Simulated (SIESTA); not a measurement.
# Convergence series on Ag (P6_3/mmc, 2 atoms in the cell)

```
Ag
1.0
    2.93000     0.00000     0.00000
   -1.46500     2.53745     0.00000
    0.00000     0.00000     4.79000
Ag
2
Cartesian
  0.00000   1.69164   1.19750
  1.46500   0.84582   3.59250
```

Level of theory: GGA PBEsol, numerical atomic orbitals DZP, PseudoDojo PBEsol standard norm-conserving potentials (rewritten from UPF to PSML) (SIESTA 5.4.2).

The starting cell comes from a database of published, mostly measured structures (it also holds non-ambient and calculated ones), without a prior relaxation at this level. Values carry the incompleteness of an atom-centred basis. In the base run, with a pressure of about -7 GPa the cell is away from its equilibrium volume at this level.

Held fixed: XC.functional = GGA; XC.authors = PBEsol; potentials = PseudoDojo PBEsol standard; PAO.BasisSize = DZP; PAO.EnergyShift = 0.01 Ry; kgrid.MonkhorstPack = 10 10 6; OccupationFunction = FD; ElectronicTemperature = 1160.45 K; MaxSCFIterations = 150; SCF.Mixer.Method = Pulay; SCF.Mixer.Weight = 0.25; SCF.Mixer.History = 6; SCF.DM.Tolerance = 1.0E-04.

ΔF is the free energy per atom less that of the last row (700 Ry).

The series runs over MeshCutoff = 175 Ry; 210 Ry; 245 Ry; 280 Ry; 315 Ry; 350 Ry; 402 Ry; 455 Ry; 525 Ry; 612 Ry; 700 Ry.

Problem. From which setting on does the energy stay within 5 meV/atom of the last one?

Solution. From MeshCutoff = 280 Ry on; the one before it is off by 5.6 meV/atom.

```
MeshCutoff  ΔF (meV/atom)  pressure (GPa)
----------  -------------  --------------
175 Ry               -6.9           -7.47
210 Ry               -5.6           -7.43
245 Ry               -5.6           -7.43
280 Ry               -2.2           -7.44
315 Ry              -1.92           -7.46
350 Ry              -1.92           -7.46
402 Ry              -1.31           -7.51
455 Ry              -0.72           -7.54
525 Ry              -0.62           -7.57
612 Ry              -0.31           -7.57
700 Ry               0.00           -7.56
```

Left out of this page: 1 run of the series unsound by tests on forces, stress, charge or solver warnings.
